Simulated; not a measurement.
Gap of rock salt GaN, (001) cell, strained to MgO (GaN held in this type, which need not be the stable form; held in plane at the lattice of MgO), on one geometry relaxed at PBE.

Values marked by level come from PBE (plane waves to 420 eV, PAW); r2SCAN (plane waves to 500 eV, PAW); HSE06 (plane waves to 420 eV, PAW). Geometries and values that name no level are of the first. Spin–orbit coupling is left out; PBE gaps are too small against experiment. Its k-point mesh 10×10×7, Fermi–Dirac width 0.01 eV. HSE06 ran on meshes of its own (7×7×5); its edges and gaps are taken over the mesh and over extra points off it, mostly where PBE has its edges.

```
level   gap (eV)
------  --------
PBE         0.40
r2SCAN         ?
HSE06       1.62
```

**Question.** Complete the blanks.

**Answer.** 
- r2SCAN, gap (eV): 0.91
